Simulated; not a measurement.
A bare Ta wire, 15 atoms a period, first cut along bcc [110], relaxed period 3.153 Å, atoms relaxed at each strain. In relaxing, the wire shrank far below the bulk [110] repeat (a√2) and changed its structure: the period is now near the bcc [001] repeat (a), so the stiffness isn't that of a [110] wire.

```
strain  energy (meV a period)  axial force (nN)
------  ---------------------  ----------------
-0.015                  +22.1             -1.32
+0.015                  +20.3             +1.44
```

These are PBE (plane waves to 420 eV, PAW) values and carry that method's errors. Mesh 1×1×14. No spin polarisation, so a magnetic state wasn't tested. Isolated but for its periodic images, in a cell 16 Å × 18 Å across. An idealised model, whose start was cut from the bulk lattice. Symmetry and one short period hold its shape; lower forms weren't sought. Values not marked SOC lack spin–orbit coupling. Buckling under compression is shut out by symmetry and the short period. Energies are free energies at a Fermi–Dirac width of 0.05 eV, from the unstrained cell.

Largest distance between nuclei across the axis 10.1 Å.

Task: Work out the axial stiffness dF/dε in two ways, and what it means for a modulus.

Result: From the forces: (+1.44 − (-1.32))/0.030 = 92.0 nN. From the energies: (E₊ + E₋)/(ε² c) = 0.0424 eV/(0.015² × 3.153 Å) = 59.77 eV/Å = 95.8 nN. The two agree to within 5 %. A modulus needs an area, which is a convention at this size: a disc as wide as the nuclei (10.1 Å) gives 115 GPa, one 2.5 Å wider 74 GPa.
